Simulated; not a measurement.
Defect: P vacancy in NbP (I4_1md), neutral cell. All values below come from PBE, PAW (plane waves to 420 eV).

48-site cell at the relaxed PBE lattice, a 2×2×2 k-point mesh shifted by half a step, smearing 0.10 eV, spin-restricted, no finite-size correction. No zero-point or tunnelling terms. Forms of the defect that were not tried may lie lower.

Barriers: single points on a 3×4×3 k-point mesh shifted by half a step at the bands' geometries (they differ from the bands' own by up to 0.14 eV, and are uncertain by about as much).

The step: a nearby P atom hops onto the vacant site; the atom moves 3.22 Å along (-0.48, 0.00, 0.24) of the unit cell; the moving atom starts with neighbours 2 Nb at 2.53, 2 Nb at 2.55, 2 Nb at 2.57; P at 3.28 Å and ends with 2 Nb at 2.53, Nb at 2.55, 2 Nb at 2.56, Nb at 2.59; 2 P at 3.28 Å.

**Question.** What is the computed migration barrier of this step (PBE, PAW)?

**Answer.** 1.92 eV forward and 1.94 eV backward. The two sites are equivalent in the perfect crystal, so the difference is an artefact of the 3×2×1 supercell, which breaks the fourfold symmetry. At the saddle the moving atom has neighbours 2 Nb at 2.42, 2 Nb at 2.54, 2 Nb at 2.76; P at 2.41 Å. The program found a first-order saddle point.
